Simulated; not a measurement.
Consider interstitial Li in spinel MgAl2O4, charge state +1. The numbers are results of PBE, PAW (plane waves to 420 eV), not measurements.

56-site cell at the relaxed PBE lattice, the Γ point alone, smearing 0.01 eV, spin-restricted, no finite-size correction. Static, classical nuclei. The charge state is imposed; whether it is stable for some Fermi level was not computed. Sites that were not tried may lie lower.

Barriers: single points on a 2×2×2 k-point mesh shifted by half a step at the bands' geometries.

The step: a concerted move, in which Li travels most. Atoms about the jump, Cartesian Å from the middle of the jump, before and after:

```
atom     x0     y0     z0     x1     y1     z1
----  -----  -----  -----  -----  -----  -----
Li1    0.00   1.02   1.01   0.00  -1.02  -1.01
O2     0.06   1.10  -1.06   0.06   1.06  -1.10
O3     0.06  -1.06   1.10   0.06  -1.10   1.06
O4     2.12  -0.90  -0.90   2.06  -0.94  -0.94
O5     2.06   0.94   0.94   2.12   0.90   0.90
Mg6   -1.22  -0.17  -0.16  -1.22   0.17   0.16
Al7    2.02   1.02  -1.02   2.02   1.02  -1.02
Al8    2.02  -1.02   1.02   2.02  -1.02   1.02
Mg9    0.99  -2.04  -2.04   1.16  -2.21  -2.22
Mg10   1.16   2.21   2.22   0.99   2.04   2.04
Al11  -0.02   1.02  -3.06  -0.02   1.02  -3.07
Al12  -0.02  -3.06   1.02  -0.02  -3.07   1.02
O13   -0.14  -0.90  -3.18  -0.10  -0.94  -3.11
O14   -0.14  -3.18  -0.90  -0.10  -3.11  -0.94
O15   -2.26  -1.22  -1.22  -2.11  -1.10  -1.10
O16    1.90   1.14  -2.94   1.90   1.11  -2.94
O17    1.90  -2.94   1.14   1.90  -2.94   1.11
Al18  -0.02   3.07  -1.02  -0.02   3.06  -1.02
Al19  -0.02  -1.02   3.07  -0.02  -1.02   3.06
O20    1.90   2.94  -1.11   1.90   2.94  -1.14
O21    1.90  -1.11   2.94   1.90  -1.14   2.94
O22   -2.11   1.10   1.10  -2.26   1.22   1.22
O23    3.95  -0.90   0.91   3.95  -0.91   0.90
O24    3.95   0.91  -0.90   3.95   0.90  -0.91
Al25   4.02  -1.05  -1.05   4.06  -1.02  -1.02
O26   -0.10   3.11   0.94  -0.14   3.18   0.90
O27   -0.10   0.94   3.11  -0.14   0.90   3.18
Al28   4.06   1.02   1.02   4.02   1.05   1.05
```

Where do these atoms stand at the saddle point, and how high is it?


| atom | x | y | z |
|---|---|---|---|
| Li1 | 0.74 | -0.15 | -0.16 |
| O2 | 0.01 | 1.10 | -1.11 |
| O3 | 0.02 | -1.11 | 1.10 |
| O4 | 2.15 | -0.92 | -0.92 |
| O5 | 2.11 | 0.86 | 0.86 |
| Mg6 | -1.37 | 0.02 | 0.02 |
| Al7 | 2.20 | 1.13 | -1.11 |
| Al8 | 2.20 | -1.11 | 1.13 |
| Mg9 | 0.99 | -2.08 | -2.08 |
| Mg10 | 0.98 | 2.03 | 2.03 |
| Al11 | -0.04 | 1.01 | -3.05 |
| Al12 | -0.04 | -3.06 | 1.01 |
| O13 | -0.14 | -0.91 | -3.18 |
| O14 | -0.14 | -3.18 | -0.91 |
| O15 | -2.21 | -1.17 | -1.17 |
| O16 | 1.91 | 1.14 | -2.94 |
| O17 | 1.91 | -2.94 | 1.14 |
| Al18 | -0.04 | 3.05 | -1.01 |
| Al19 | -0.04 | -1.01 | 3.05 |
| O20 | 1.91 | 2.96 | -1.13 |
| O21 | 1.91 | -1.13 | 2.96 |
| O22 | -2.23 | 1.19 | 1.19 |
| O23 | 4.02 | -0.91 | 0.91 |
| O24 | 4.02 | 0.91 | -0.91 |
| Al25 | 4.06 | -1.06 | -1.06 |
| O26 | -0.14 | 3.18 | 0.91 |
| O27 | -0.14 | 0.91 | 3.18 |
| Al28 | 4.05 | 1.05 | 1.05 |
It lies 0.53 eV above the start and 0.53 eV above the end. The saddle point's order was not checked, and it lies on a symmetry element of the cell, where a band can be held.
